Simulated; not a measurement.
**From total energies to the order of phases: HfO2 with one Ta and one N**

Cells of 16 cation and 32 anion sites of HfO2, atoms and cell relaxed at PBE from the phase named, static lattice at 0 K. Energies are per cation site over the monoclinic cell of the same make-up. Metal guests replace cations. N or F replaces O. Two guests sit on neighbouring sites. These are ordered model cells; other placings weren't searched. The tetragonal start left its phase on relaxing and isn't shown.

Plane-wave PAW runs of the program, PBE at 420 eV, r2SCAN at 500 eV on the PBE geometry, without spin–orbit coupling or a Hubbard term. No spin polarisation.

```tsv
phase	total energy of the cell, PBE (eV)	volume (Å³)	highest filled to lowest empty level, PBE (eV)	space group at the end
monoclinic	-263811.435	567.0	3.49	P1
polar orthorhombic	-263810.106	546.9	3.44	P1
antipolar orthorhombic	-263810.250	541.4	3.24	P1
```

Give each phase's energy per cation site against the monoclinic cell, and name the lowest of the phases shown.


- polar orthorhombic: (-263810.106 − (-263811.435)) eV / 16 = +83 meV
- antipolar orthorhombic: (-263810.250 − (-263811.435)) eV / 16 = +74 meV

The monoclinic cell is the lowest of those shown, at 0 K; surfaces, strain and heat, which films add, aren't in these numbers. On the same geometries r2SCAN gives +64 meV (polar orthorhombic), +49 meV (antipolar orthorhombic).
